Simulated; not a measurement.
# NH3 on the 1x1 (100) surface of beta Ga2O3 (cut with top plane Ga + 2 O), one in a 2x1 cell, started at the site 'hollow Ga over Ga at depth 9.3 Å'

Host crystal: beta Ga2O3, with a band gap (PBE, scalar-relativistic without spin-orbit coupling).

All values below come from PBE with D3(BJ) dispersion (plane waves to 420 eV, PAW).

Set-up: 44 atoms, 10.2 Å thick at the start under the adsorbate (thin: gaps and levels are the slab's own); mesh 3x4x1; 0.01 eV smearing; dipole correction on; 20 atoms held, the rest relaxed; no symmetry held; no spin, no spin-orbit, no U. At the end it is bonded to Ga. In D3-corrected PBE it is, or lies within 0.03 eV of, the lowest of the starts that converged.

| Item | Value |
|---|---|
| adsorption energy against NH3(g) | -0.85 eV |
| change of the step from the bottom to the top vacuum level, against the clean slab | -2.51 eV |
| energy released by relaxation | 1.53 eV |
| height of the binding atom over the mean of the host atoms within 0.3 Å of the top one | 2.016 Å |
| nearest host atoms of the binding atom | Ga at 2.14 Å, O at 2.81 Å, O at 2.84 Å |
| largest move of a host atom | 0.11 Å |
| note | in the relaxation the adsorbate left its starting site by 1.2 Å |
| cost | about 30 core-minutes (a rough figure) |

A negative adsorption energy means that the adsorbate is more stable on the surface than in its reference.
